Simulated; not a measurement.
Cubic perovskite LaAlO₃ (cubic high-temperature phase), treated with LDA (PAW).

Run with plane-wave cutoff 520 eV, 10×10×10 k mesh, Fermi–Dirac smearing 0.01 eV, scalar-relativistic PAW data made under PBE.

The volume scan:

```tsv
V (Å³/atom)	E − E_lowest (meV/atom)
9.822	29.11
10.031	12.46
10.240	3.00
10.449	0.00
10.658	2.83
10.867	10.90
11.076	23.70
```

### Question
What bulk modulus B0 and pressure derivative B′ does a third-order Birch–Murnaghan fit give?

### Answer
V0 = 10.448 Å³/atom, B0 = 223 GPa, B′ = 4.2 (fit to the energies at full precision).

Measured, for comparison: bulk modulus 215 ± 4 GPa (room temperature, no zero-point or thermal correction, cubic phase above 14 GPa, extrapolated to zero pressure; as tabulated in Guennou et al. (2011), arXiv:1105.1276). Computed less measured: bulk modulus +3.7 %. A static lattice is as a rule a little smaller and stiffer than an uncorrected measurement, which can account for part of this in the bulk modulus.

Note: the relaxation could not lower the start's symmetry, so the cell can be a saddle point above a distorted one.

Spin–orbit coupling is not included.

Computed values are for the static lattice.

Cost on a shared machine: very roughly 60 core-seconds.
